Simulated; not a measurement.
C (model structure, P6₁22, No. 178, 6 atoms in the cell), treated with G0W0@PBEsol (plane waves, hard PAW, contour deformation).

The same calculation (at the PBEsol cell, 6.133 Å³/atom) with different numerical settings; throughout: response cutoff 100 eV, empty bands 153:

| run | k mesh | quasiparticle gap on the mesh (eV) | quasiparticle gap at Γ (eV) | rough time |
|---|---|---|---|---|
| 1 | 6×6×4 | 5.568 | 8.632 | 100 core-s |
| 2 | 6×6×6 | 5.452 | 8.633 | 4 core-min |
| 3 | 9×9×8 | 5.621 | 8.630 | 30 core-min |

In the column quasiparticle gap on the mesh (eV) the first row differs from the last by -0.053 and the next to last by -0.169.

The last row is no converged limit. The gap on the mesh changes mainly because each mesh misses the band edges by a different amount: the PBEsol gap is 4.144, 4.031 and 4.199 eV on these meshes, against 3.974 eV with the band edges located between mesh points. The gap at Γ, a point in all three meshes, hardly moves. Other settings stay fixed.

A model structure was made by putting elements into a prototype or built by hand; it is no filed structure, need not be a known phase, and can be a saddle point held by its symmetry.

The program is a quantum-chemistry and plane-wave code.
